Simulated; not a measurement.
**Step by step: energy of one form of Ge over another**

Subject: the energy of one form of Ge over another. The value is E(A) − E(B), in meV per atom.

A: Ge (P6₃/mmc), 4 atoms in the cell; this is a structure built by hand that this text hasn't matched to a measured one.
```xyz
4
Lattice="4.0580 0.0000 0.0000 -2.0290 3.5144 0.0000 0.0000 0.0000 6.6938" Properties=species:S:1:pos:R:3 pbc="T T T"
Ge     0.0000     2.3429     3.7673
Ge     0.0000     2.3429     6.2734
Ge     2.0290     1.1715     0.4204
Ge     2.0290     1.1715     2.9265
```

B: Ge (diamond, Fd-3m), 2 atoms in the cell. Conventional cell: a = b = c = 5.760 Å, α = β = γ = 90.00°.

The program with PAW potentials; structures come from PBE relaxations, nuclei static, no net charge. The program runs with its default PAW set. Other levels take these structures, unless marked own geometry. The lattices are those relaxed with PBE, so at other levels the solids can be strained, which adds to the spread. A dispersion term (D3(BJ), or D4 for r2SCAN) was computed beside these levels and is taken off wherever the name lacks it.

Total energies of the cells in eV, at zero smearing width. They compare only within one column; the weights balance every element.

| cell | atoms | weight | r2SCAN | r2SCAN (own geometry) |
|---|---|---|---|---|
| A: Ge (P6₃/mmc) | 4 | +1 | -17211.51829 | -17211.55697 |
| B: Ge (diamond) | 2 | −2 | -8605.79234 | -8605.81169 |

r2SCAN: (-17211.51829) − 2 × (-8605.79234) = 0.066 eV; dividing by 4 atoms gives 17 meV/atom.

r2SCAN (own geometry): (-17211.55697) − 2 × (-8605.81169) = 0.066 eV; dividing by 4 atoms gives 17 meV/atom.

What follows from the r2SCAN value: Against the thermal energy at 300 K, k_BT = 25.9 meV, the difference of 16.6 meV per atom is 0.64 k_BT. To turn the order at 1000 K, where k_BT = 86.2 meV, the higher one would need 0.19 k_B per atom more entropy.
